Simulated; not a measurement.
## C: pressure series

Take C in the diamond structure (space group Fd-3m, No. 227; a = 3.560 Å) as the base.

Cell and atoms are relaxed at each pressure.

Calculations: unnamed code, r2SCAN, PAW, cutoff 500 eV, spin-orbit coupling left out.

Notes on the quantities. hole mass: degenerate bands, along [100].

```csv
variant,smallest direct gap,width of the top valence band,electron mass,hole mass
base,5.90 eV,8.75 eV,"1.8 mₑ along k, 0.28 mₑ across (off the special points)","0.28, 0.28, 0.47 mₑ (at Γ)"
pressure −2 GPa,5.88 eV,8.71 eV,"1.6 mₑ along k, 0.27 mₑ across (off the special points)","0.28, 0.28, 0.47 mₑ (at Γ)"
pressure −1 GPa,5.89 eV,8.73 eV,"1.4 mₑ along k, 0.27 mₑ across (off the special points)","0.28, 0.28, 0.47 mₑ (at Γ)"
pressure 0.3 GPa,5.90 eV,8.75 eV,"1.8 mₑ along k, 0.27 mₑ across (off the special points)","0.28, 0.28, 0.47 mₑ (at Γ)"
pressure 0.7 GPa,5.90 eV,8.76 eV,"1.6 mₑ along k, 0.27 mₑ across (off the special points)","0.28, 0.28, 0.47 mₑ (at Γ)"
pressure 1.5 GPa,5.90 eV,8.77 eV,"1.6 mₑ along k, 0.27 mₑ across (off the special points)","0.28, 0.28, 0.47 mₑ (at Γ)"
pressure 3 GPa,5.91 eV,8.80 eV,"1.6 mₑ along k, 0.27 mₑ across (off the special points)","0.28, 0.28, 0.47 mₑ (at Γ)"
pressure 5 GPa,5.93 eV,8.84 eV,"1.6 mₑ along k, 0.27 mₑ across (off the special points)","0.27, 0.27, 0.48 mₑ (at Γ)"
pressure 7.5 GPa,5.94 eV,8.89 eV,"1.6 mₑ along k, 0.27 mₑ across (off the special points)","0.27, 0.27, 0.48 mₑ (at Γ)"
pressure 10 GPa,5.96 eV,8.94 eV,"1.9 mₑ along k, 0.27 mₑ across (off the special points)","0.27, 0.27, 0.48 mₑ (at Γ)"
```

Load acts through the strain it causes; cell and atoms are relaxed under it. Masses are band curvatures over ±0.01 Å⁻¹ around the edge. Along k means along the line from Γ to the band edge. The electron mass along k scatters between 1.4 and 1.9 mₑ from numerical noise in the curvature, so its jumps from row to row are no effect of pressure. No phonon test of stability was made. No other phases were tried under pressure.
